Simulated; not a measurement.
**P interstitial in zinc-blende BP**

These are PBE, PAW (plane waves to 420 eV) values and carry that method's errors. The supercell holds 64 host sites (2×2×2 repeats of the unit cell), with a 2×2×2 shifted k-point sampling for the final energies. Site at the start: void with 4P nearest. Finite-size correction: monopole term and site-potential alignment. Dielectric constants: PBE linear response of the host. Host gap at this level: 1.25 eV. Finite-size and sampling errors can reach tenths of an eV here. The semilocal functional narrows the gap, so deep levels can fall outside it. Spin–orbit coupling is left out. Each state is the lowest found from its start.

Formation energies E_f are given with the Fermi level at the valence-band maximum. Chemical conditions: B-rich (Δμ(P) = -0.61 eV, bounded by B12P2 (R-3m), B6P (R-3m); only phases computed here count, gases as isolated molecules at 0 K); P-rich (Δμ(P) = 0.00 eV; only phases computed here count, gases as isolated molecules at 0 K). Reference phases: P: black phosphorus.

The name describes the start; the neighbours show where the added atom ended.

A further state could not be aligned with the host and is left out, so the set of levels is incomplete.

```
charge         moment (μB)  largest move off a lattice site (Å)             neighbours of the added atom at the end (Å)  image correction with alignment (eV)  E_f, B-rich (eV)  E_f, P-rich (eV)
------  ------------------  -----------------------------------  ------------------------------------------------------  ------------------------------------  ----------------  ----------------
+1      not spin-polarised                                 1.08  B 1.86, P 2.02, B 2.16, B 2.16, P 2.42, P 2.61, P 2.61                                  0.48              7.67              7.06
0†                quenched                                 1.04          B 1.85, B 1.96, P 2.00, P 2.46, B 2.57, P 2.58                                  0.00              7.90              7.29
−1      not spin-polarised                                 1.06                  B 1.87, B 1.91, P 2.00, P 2.47, P 2.53                                 -0.08              8.53              7.92
−2*             fractional                                 1.05                  B 1.87, B 1.91, P 2.00, P 2.48, P 2.53                                     –                 –                 –
```

* At this level the carrier isn't localised at the defect: at charge −2 electrons occupy the conduction band. Such a state is shallow or no state of the defect, and this cell gives it no level.

† Not settled in this cell, so no level is given: charge 0: a level filled in part, carriers not clearly localised.

Starting moments that weren't kept: charge 0 began with 1 μB and ended with 0.0.

No other site or start that was run ended lower by more than 0.1 eV.

Flagged in the runs: a doubtful potential alignment, a strain field that reaches the edge of the cell.
